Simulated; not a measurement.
Spinel CdAl2O4 was calculated with r²SCAN (PAW).

Settings: plane-wave cutoff 560 eV, 8×8×8 k mesh, Fermi–Dirac smearing 0.01 eV, scalar-relativistic PAW data made under PBE.

A third-order Birch–Murnaghan fit to the energies gives V0 = 10.492 Å³/atom, B0 = 196 GPa, B′ = 4.2.

```tsv
V (Å³/atom)	P (GPa)
10.072	?
10.282	?
10.492	-0.01
10.702	?
10.912	?
```

Estimate the withheld pressures from this fit; the answers are the runs' own values.


- 10.072, P (GPa): 8.70
- 10.282, P (GPa): 4.12
- 10.702, P (GPa): -3.72
- 10.912, P (GPa): -7.07

The formula P = (3/2) B0 (x^(7/3) − x^(5/3)) [1 + (3/4)(B′ − 4)(x^(2/3) − 1)] with x = V0/V meets the computed pressures within 0.03 GPa when these rounded values are put in.

Measured, for comparison: equilibrium volume per atom 10.41 Å³/atom (temperature not stated, no zero-point or thermal correction, from a published cell, temperature and pressure not stated; as tabulated in Brik et al. (2014), arXiv:1401.6631). Computed less measured: equilibrium volume per atom +0.8 %.
